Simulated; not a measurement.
Ni on monolayer 1H MoS2, one in a 3x3 cell, energies for each (79.0 Å²). Energies are against an atom of fcc Ni, ferromagnetic, without zero-point or thermal terms; each row is named by its start.

Host crystal: monolayer 1H MoS2, with a band gap (PBE, scalar-relativistic without spin-orbit coupling).

Method: PBE (plane waves to 420 eV, PAW).

Question: Which site binds most strongly?
(A) top S
(B) hollow S-S-S
(C) over Mo at depth 1.6 Å

Answer: C, over Mo at depth 1.6 Å. Adsorption energies: over Mo at depth 1.6 Å 1.43 eV; hollow S-S-S 1.75 eV; top S 3.13 eV.
